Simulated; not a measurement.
Adsorption energy and surface dipole of H on the unreconstructed (001) (indexed on the two-atom tetragonal cell) surface of TiAl (top plane Ti), one in a 2x2 cell, started at the site 'top Ti', worked from the runs' numbers; total energies count from the potentials' own zero.

Level of theory: PBE (plane waves to 420 eV, PAW).

Model: 21-atom slab, 7.9 Å thick at the start under the adsorbate (thin: gaps and levels are the slab's own), 5x5x1 mesh, Fermi-Dirac 0.1 eV, dipole correction, 8 atoms held, the rest relaxed; symmetry of the start imposed; no spin, no spin-orbit, no U, no dispersion correction.

```csv
quantity,value
slab with the adsorbate,-34309.648 eV
"clean slab, same cell and mesh",-34293.689 eV
"reference, ½ H2(g)",-15.872 eV
area of the cell,31.93 Å²
shift of the top vacuum level on adsorption,0.178 eV
```

Task: What is the adsorption energy against this reference?

Result: E(slab + adsorbate) − E(slab) − E(reference) = -0.09 eV, so the adsorbate is more stable on the surface than in the reference, at a coverage of 3.13 a nm².

Task: What dipole does the adsorbate add along the outward normal (Helmholtz relation, ε₀ = 0.005526 e/(V·Å))?

Result: p = −ε₀·A·ΔV = -0.031 e·Å = -0.15 D; its negative end points to the vacuum, which raises the vacuum level.
